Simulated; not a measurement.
**Li2Se: energy against strain**

Li2Se (antifluorite, Fm-3m, 18.057 Å³/atom at rest) under an equal strain ε in the (001) plane with the normal axis free, as in a coherent film. PBE in a plane-wave DFT program (PAW, default set), 420 eV, 10×10×10 Γ-centred mesh, Fermi-Dirac smearing 0.05 eV; ions are relaxed within the symmetry of each cell.

Here s stands for strain and y for E less E0.

| strain (%) | E less E0 (meV/atom) |
|---|---|
| -1.50 | 1.95 |
| -1.00 | 0.86 |
| -0.50 | 0.21 |
| 0.00 | 0.00 |
| 0.50 | 0.21 |
| 1.00 | 0.83 |
| 1.50 | 1.86 |
| 3.00 | ? |

Q: Using a parabola, estimate the missing y at s = 3.00 from the other rows, showing the fit.

A: Least squares gives y = -0.001 - 0.0236·s + 0.8471·s². Residuals (row less fit): 0.010, -0.010, -0.013, 0.001, 0.011, 0.007, -0.010; standard error 0.012 (degrees of freedom: 4). Twice the quadratic coefficient over the volume, 2 × 0.8471 meV × 10⁴ × 0.1602 / 18.057 Å³, is twice the biaxial elastic modulus of this plane = 150 ± 1.0 GPa. At the withheld row, y = -0.001 - 0.0236 × 3.0 + 0.8471 × 3.0² = 7.552 meV/atom. The calculation gives 7.27 meV/atom, 0.282 meV/atom below the prediction (3.9 % of the range of y in the table). The row lies outside the fitted rows, so this is an extrapolation. From the scatter of the fitted rows alone, a prediction at this place has a standard error of 0.047 meV/atom, so the miss is 6.0 times that.

One order more, fitted to all 13 runs of the series, follows each within 0.01, so the miss is the next term of a smooth law. Rows are the converged runs of the series near zero and its far end; series whose fitted rows scatter by over a few per cent of the range, as at a crossing or softening among them, aren't shown in this form. Most that stay on the fit to the last digits aren't either.
